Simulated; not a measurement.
Worked example: self-consistent single point of KVF3 (P4mm, 5 atoms in the cell) in the unnamed code.

Computed with LDA (PW92), default PAW files made with PBE (plane waves; the unnamed code).

The change in words: lattice scaled by 0.98; kpoints.mp_grid.grid: 6 6 6 → 8 8 8. Reference geometry:
```xyz
5
Lattice="4.1500 0.0000 0.0000 0.0000 4.1500 0.0000 0.0000 0.0000 4.1500" Properties=species:S:1:pos:R:3 pbc="T T T"
K      0.0000     0.0000     0.0500
V      2.0750     2.0750     2.0750
F      0.0000     2.0750     2.0750
F      2.0750     0.0000     2.0750
F      2.0750     2.0750     0.0000
```
Moments meant for the start (each program seeds them in its own way; μB, in the order of the atoms K V F F F): 0.0 2.0 0.0 0.0 0.0.

Reference input (self-consistent single point, DFT, LDA (PW92), plane waves, default PAW files made with PBE): basis.ecutwfc = 420 eV; kpoints.mp_grid.grid = 6 6 6; hamiltonian.xc = lda; hamiltonian.pseudopotentials = {kind: paw} (the program's default PAW files); magnetization.spin_polarized = true; scf.occupations.method = fermi_dirac; scf.occupations.width = 0.01 eV. This run's input differs from it in these lines:

Unnamed-code input:
```diff
@@ -3,11 +3,11 @@
   lattice:
-    - [4.150007, 0.000000, 0.000000]
-    - [0.000000, 4.150007, 0.000000]
-    - [0.000000, 0.000000, 4.150007]
+    - [4.067007, 0.000000, 0.000000]
+    - [0.000000, 4.067007, 0.000000]
+    - [0.000000, 0.000000, 4.067007]
   atoms:
-    - { symbol: K, position_ang: [0.000000, 0.000000, 0.049999] }
-    - { symbol: V, position_ang: [2.075003, 2.075003, 2.075003], spin: 2.0 }
-    - { symbol: F, position_ang: [0.000000, 2.075003, 2.075003] }
-    - { symbol: F, position_ang: [2.075003, 0.000000, 2.075003] }
-    - { symbol: F, position_ang: [2.075003, 2.075003, 0.000000] }
+    - { symbol: K, position_ang: [0.000000, 0.000000, 0.048999] }
+    - { symbol: V, position_ang: [2.033504, 2.033504, 2.033504], spin: 2.0 }
+    - { symbol: F, position_ang: [0.000000, 2.033504, 2.033504] }
+    - { symbol: F, position_ang: [2.033504, 0.000000, 2.033504] }
+    - { symbol: F, position_ang: [2.033504, 2.033504, 0.000000] }
 basis:
@@ -16,3 +16,3 @@
   mp_grid:
-    grid: [6, 6, 6]
+    grid: [8, 8, 8]
 hamiltonian:
```

Output (repeated stretches shortened):

```
SCF iter   1: F=—  HF=-6748.034015 eV  |F-HF|=—  |Δ(HF+E_count)|=         —  Δρ=1.48e-1 (↑1.48e-1 ↓9.39e-2)  dr2=3.01e1  dr2_m=1.66e0  M=3.000 μB ∫|m|=3.089 μB  β_m=0.30  ethr=3.10e-3  ⟨swp⟩=6.5  Hψ=17772  notcnv=0
Mixer restart at iter 1: flushing history
all-band conjugate gradients solve this SCF's bands
preconditioner: auto → Kerker (q_TF=auto, 2.532 Å⁻¹)
spin=Collinear: Kerker preconditioning applied to the charge; magnetization (m = ρ↑ − ρ↓) channel mixes plain (no charge-response kernel on spin).
   [... lines left out ...]
SCF iter  10: F=—  HF=-6742.487450 eV  |F-HF|=—  |Δ(HF+E_count)|=   2.31e-7  Δρ=8.02e-6 (↑7.60e-6 ↓8.02e-6)  dr2=1.03e-7  dr2_m=1.68e-9  M=3.000 μB ∫|m|=3.038 μB  β_m=0.86  ethr=2.64e-9  ⟨swp⟩=2.1  Hψ=5470  notcnv=0  defer=271
SCF iter  11: F=-6742.487450 eV  HF=-6742.487450 eV  |F-HF|=3.11e-9  |Δ(HF+E_count)|=   1.66e-8  Δρ=1.73e-6 (↑1.73e-6 ↓1.61e-6)  dr2=4.33e-9  dr2_m=8.54e-11  M=3.000 μB ∫|m|=3.038 μB  ethr=2.33e-10  ⟨swp⟩=8.2  Hψ=17354  notcnv=0
SCF 1 converged in 11 iterations: F = -6742.487450 eV  dr2 = 4.33e-9
Magnetization: 3.0000 μB (23.0000 up, 20.0000 down)
Absolute magnetization: 3.0421 μB (∫|ρ↑−ρ↓|, with the PAW one-centre terms)
Spin contamination: 0.0036 ħ² per cell (⟨S²⟩ above its minimum at these occupations)
Per-site moments (μB) at R_I (Å): [(0.0060000572117340865, 1.1720660760967727), (2.1538666474605273, 0.8388199874999999), (0.03816899977018246, 0.83882019375), (0.03816899977018278, 0.83882019375), (0.03818783749316577, 0.8388199874999999)]
Free energy (F): -6742.487450 eV
Internal energy: -6742.487450 eV  (E = F + TS)
E sigma→0 (E₀):  -6742.487450 eV
Fermi energy:    9.800455 eV
--- Forces (eV/Å), atoms counted from 1 ---
  atom   1  K     -0.00000000     0.00000000    -0.05414648
  atom   2  V     -0.00000000     0.00000000     0.04378087
   [... lines left out ...]
  atom   5  F     -0.00000000     0.00000000     0.01096883
--- Stress (GPa, compression-positive) ---
       -2.617709       0.000000      -0.000000
        0.000000      -2.617709       0.000000
       -0.000000       0.000000      -2.617291
  P = ⅓ Tr σ = -2.6176 GPa (-26.176 kbar)
  The stress holds the Pulay correction. Without it, at fixed plane waves, as pw.x and ABINIT print it: P = -3.3723 GPa
```

The run converged in 11 iterations. Against the reference run the free energy falls by 25.5 meV/atom, the pressure goes from -6.85 to -2.62 GPa, the largest force goes from 0.040 to 0.054 eV/Å and the size of the net moment stays at 0.60 μB/atom.

The starting cell comes from a database of computed structures (which also holds hypothetical and non-ambient phases and stackings), without a prior relaxation at this level. Its lattice was rescaled by up to half a per cent. One atom was moved a little off its site on purpose. For this run, on top of that: lattice scaled by 0.98. With one magnetic atom in the cell only a parallel order is possible. The unnamed code's pressure includes its estimate of the finite-basis (Pulay) stress. Without the estimate this run gives -3.37 GPa.

Cost on one core of a shared machine: roughly 40 s.
